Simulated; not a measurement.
Worked calculations on one periodic cell of amorphous silicon nitride (Si₃₀N₄₀): Si30N40, 70 atoms, volume 851.1 Å³, made by a melt-quench on the CHGNet potential and relaxed with DFT. N atoms were pushed apart under 1.9 Å during the dynamics, to hinder bonds among them. It is a model cell: composition and starting density were chosen by hand, and all elements were melted together. Cycles of charging were run to anneal it. These are PBE, scalar-relativistic without spin-orbit coupling (plane waves to 420 eV, PAW) values and carry that method's errors. Sampling: a 2×2×2 Γ-centred mesh; Fermi-Dirac width 0.02 eV; no spin polarisation. Its volume was held where the quench left it, its shape was held as a cube, and it stands at a mean pressure of -1.6 GPa with stress components up to 3.8 GPa; the relaxation ran on the zone centre alone. Its density went from a set 2.74 to 2.74 g/cm³. The cell is small and was quenched far faster than a real film, so it is one sample of the glass.

### Question
Count formal charges (Si +4, N -3). What does the count lead one to expect at the Fermi level, and what does the calculation give?

### Answer
30 × (+4) + 40 × (-3) = 0. The charges balance, so the anion-derived valence states can be full and a gap can open. On this mesh the highest filled and lowest empty level lie 2.59 eV apart, the PBE gap of this cell, with a localised state at one edge or both.

Four energies for an added electron at PBE on the zone centre alone (charged cells in a uniform background, spin-polarised): neutral at the neutral geometry -34485.497 eV; charged at the neutral geometry -34476.557 eV; charged and relaxed -34476.824 eV; neutral at the charged geometry -34484.803 eV.

### Question
Find the two relaxation energies and their sum, the reorganisation energy.

### Answer
On charging: -34476.557 − (-34476.824) = 0.267 eV. On discharging: -34484.803 − (-34485.497) = 0.694 eV. The sum is 0.961 eV. The carrier's level spreads over 10 of the 70 atoms' worth, so it counts as partly localised, most on one Si atom with neighbours N 1.75 Å, N 1.76 Å, N 1.78 Å, N 1.78 Å (neutral geometry). The values are uncorrected: the image energy of a point charge in this cell, 2.84 × 14.40 / (2 × 9.5) = 2.2 eV before screening, is screened by electrons alone at the fixed geometry and by ions too after relaxing, and the carrier can be spread before it relaxes, so each term can be off by up to that value times 1/ε∞, some tenths of an eV. PBE's self-interaction favours spread-out carriers, so a hybrid can localise more.

Four energies for a hole at PBE on the zone centre alone (charged cells in a uniform background, spin-polarised): neutral at the neutral geometry -34485.497 eV; charged at the neutral geometry -34491.757 eV; charged and relaxed -34491.914 eV; neutral at the charged geometry -34485.119 eV.

### Question
Find the two relaxation energies and their sum, the reorganisation energy.

### Answer
On charging: -34491.757 − (-34491.914) = 0.157 eV. On discharging: -34485.119 − (-34485.497) = 0.378 eV. The sum is 0.535 eV. The carrier's level spreads over 5 of the 70 atoms' worth, so it counts as localised, most on one N atom with neighbours Si 1.61 Å, Si 1.63 Å (neutral geometry). The values are uncorrected: the image energy of a point charge in this cell, 2.84 × 14.40 / (2 × 9.5) = 2.2 eV before screening, is screened by electrons alone at the fixed geometry and by ions too after relaxing, and the carrier can be spread before it relaxes, so each term can be off by up to that value times 1/ε∞, some tenths of an eV. PBE's self-interaction favours spread-out carriers, so a hybrid can localise more.
